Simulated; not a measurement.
Consider interstitial H in silicon strained by +1.5 % along x and y, z held, charge state -1. Calculation: PBE, PAW (plane waves to 420 eV).

Cell of 64 host sites held at the strained lattice (strain from the relaxed PBE one, atoms relaxed); a 2×2×2 k-point mesh shifted by half a step; Fermi-Dirac width 0.01 eV, spin-restricted; finite-size errors left in. Energies are static. The charge state is imposed; whether it is stable for some Fermi level was not computed. Sites that were not tried may lie lower.

Barriers: single points on a 3×3×3 k-point mesh shifted by half a step at the bands' geometries.

Relaxed starting cell (atoms counted from 1):

```
CELL_PARAMETERS angstrom
     11.10410     0.00000     0.00000
      0.00000    11.10410     0.00000
      0.00000     0.00000    10.94000
ATOMIC_POSITIONS crystal
  Si 0.98175 0.01742 0.26739
  Si 0.00005 0.99902 0.74899
  Si 0.00005 0.49917 0.24879
  Si 0.00034 0.50009 0.74969
  Si 0.49991 0.99902 0.24880
  Si 0.49899 0.99869 0.74966
  Si 0.49913 0.49993 0.24845
  Si 0.50021 0.49888 0.74859
  Si 0.12507 0.37362 0.12372
  Si 0.12394 0.37453 0.62413
  Si 0.11661 0.88248 0.13300
  Si 0.12501 0.87405 0.62317
  Si 0.62459 0.37452 0.12488
  Si 0.62550 0.37358 0.62335
  Si 0.62548 0.87401 0.12373
  Si 0.62462 0.87517 0.62408
  Si 0.00030 0.24941 0.99641
  Si 0.00040 0.24834 0.49819
  Si 0.00191 0.75200 0.00198
  Si 0.00029 0.74681 0.49893
  Si 0.50013 0.24938 0.99892
  Si 0.50042 0.24838 0.49805
  Si 0.49939 0.74933 0.99901
  Si 0.50017 0.74913 0.49917
  Si 0.13031 0.12683 0.37620
  Si 0.12614 0.12339 0.87379
  Si 0.12614 0.62399 0.37308
  Si 0.12398 0.62562 0.87529
  Si 0.62594 0.12348 0.37317
  Si 0.62429 0.12411 0.87311
  Si 0.62430 0.62335 0.37387
  Si 0.62494 0.62425 0.87389
  Si 0.24709 0.99719 0.00197
  Si 0.25223 0.99881 0.49892
  Si 0.24978 0.49971 0.99901
  Si 0.24996 0.49893 0.49915
  Si 0.74966 0.99881 0.99642
  Si 0.75089 0.99865 0.49810
  Si 0.74971 0.49898 0.99891
  Si 0.75068 0.49867 0.49806
  Si 0.37573 0.37477 0.37389
  Si 0.37486 0.37415 0.87391
  Si 0.37509 0.87294 0.37313
  Si 0.37346 0.87511 0.87530
  Si 0.87557 0.37315 0.37316
  Si 0.87498 0.37479 0.87314
  Si 0.87238 0.86870 0.37609
  Si 0.87571 0.87296 0.87382
  Si 0.25239 0.24959 0.24856
  Si 0.24992 0.24939 0.74856
  Si 0.24729 0.75181 0.24680
  Si 0.24971 0.74940 0.74938
  Si 0.75066 0.24840 0.24800
  Si 0.75071 0.24840 0.74854
  Si 0.74950 0.74667 0.24855
  Si 0.74971 0.74919 0.74856
  Si 0.37504 0.12346 0.12283
  Si 0.37559 0.12411 0.62430
  Si 0.37370 0.62539 0.12482
  Si 0.37485 0.62423 0.62391
  Si 0.87252 0.12658 0.11824
  Si 0.87560 0.12350 0.62311
  Si 0.87564 0.62404 0.12283
  Si 0.87497 0.62348 0.62431
  H  0.89358 0.10609 0.35775
```
Cell charge -1.

End state 1 differs by these moves (Å; atoms that move under 0.08 Å are left out):

```json
[
 {"atom": "1", "element": "Si", "Δx": "0.19", "Δy": "-0.21", "Δz": "-0.20"},
 {"atom": "11", "element": "Si", "Δx": "0.10", "Δy": "-0.08", "Δz": "-0.11"},
 {"atom": "16", "element": "Si", "Δx": "0.10", "Δy": "0.08", "Δz": "-0.10"},
 {"atom": "25", "element": "Si", "Δx": "-0.07", "Δy": "-0.04", "Δz": "-0.02"},
 {"atom": "29", "element": "Si", "Δx": "-0.07", "Δy": "0.04", "Δz": "-0.02"},
 {"atom": "38", "element": "Si", "Δx": "0.19", "Δy": "0.21", "Δz": "-0.20"},
 {"atom": "65", "element": "H", "Δx": "-0.41", "Δy": "-0.01", "Δz": "0.35"}
]
```

Task: Estimate the forward and backward barriers to end state 1 that PBE, PAW returns for this input.

Result: forward 0.063 eV, backward 0.063 eV; at the saddle point atom 65 has neighbours 2 Si at 2.06, 2 Si at 2.55, Si at 2.59 Å. The saddle point's order was not checked, and it lies on a symmetry element of the cell, where a band can be held.
